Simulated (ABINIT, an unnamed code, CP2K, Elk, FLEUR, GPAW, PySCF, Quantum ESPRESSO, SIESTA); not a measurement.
**One structure in several programs: BAs (F-43m, 2 atoms in the cell)**

Self-consistent single point, at a second geometry (lattice scaled by 0.98). First geometry:

```
CELL_PARAMETERS angstrom
      0.00000     2.39000     2.39000
      2.39000     0.00000     2.39000
      2.39000     2.39000     0.00000
ATOMIC_POSITIONS crystal
  B  0.00000 0.00000 0.00000
  As 0.25000 0.25000 0.25000
```

Shared settings, as the unnamed code writes them: kpoints.mp_grid.grid = 8 8 8; scf.occupations.method = fermi_dirac; scf.occupations.width = 0.05 eV. Potentials and cutoffs stand in the table.

| code | model | ΔF from the first geometry (meV/atom) | gap on the mesh (eV) | cutoff |
|---|---|---|---|---|
| FLEUR | PBE, all-electron FLAPW (FLEUR), scalar-relativistic valence | 42.8 | 1.173 | Kmax 4.6 1/bohr |
| GPAW | PBE, GPAW PAW datasets PBE (gpaw-data 1.0.1) | 39.3 | 1.138 | 950 eV |
| CP2K | PBE, GPW, DZVP-MOLOPT-SR-GTH basis, GTH-PBE potentials (GTH_POTENTIALS) | 40.6 | 1.189 | grid 400 Ry |
| Elk | PBE, all-electron FP-LAPW, Elk's shipped species files, default APW+lo basis | – | 1.144 | default |
| PySCF | PBE, Gaussian basis gth-dzvp-molopt-sr, GTH pseudopotentials gth-pbe, FFT density fitting with multigrid | 40.5 | 1.189 | grid 60 Ha |
| unnamed code | PBE, default PAW files | 35.6 | 1.140 | default |
| SIESTA | GGA PBE, numerical atomic orbitals TZP, PseudoDojo PBE standard norm-conserving potentials (rewritten from UPF to PSML) | 58.4 | 1.388 | grid 400 Ry |
| Quantum ESPRESSO | PBE, SSSP 1.1.2 precision (PBE) pseudopotentials | 40.6 | 1.124 | 50 Ry |
| ABINIT | PBE, PAW (JTH v2.0 PBE PAW) | 36.0 | 1.137 | 40 Ry |

A dash marks a value that a program does not give, or that is left out as unsure.

Gaps are read on the mesh.

The spread over the programs that give each value: ΔF from the first geometry within 22.8 meV/atom; gap on the mesh within 0.264 eV.

CP2K, PySCF and SIESTA use small atom-centred bases, whose incompleteness enters pressures, forces and empty levels differently from a plane-wave cutoff. FLEUR and Elk treat all electrons, but the usual bases taken here (sphere radii, linearisation, local orbitals, empty states) were not tested for convergence, so the values are no reference for the others. In the pressure, CP2K (by 1.02) and SIESTA (by 5.21) lie more than 1 GPa from the median of the plane-wave programs. In the gap, SIESTA (by 0.251) lies more than 0.12 eV from the median of the plane-wave programs.

The starting cell has typed, rounded lattice constants, without a prior relaxation at this level. For this run, on top of that: lattice scaled by 0.98.

Keys are those of the unnamed code.
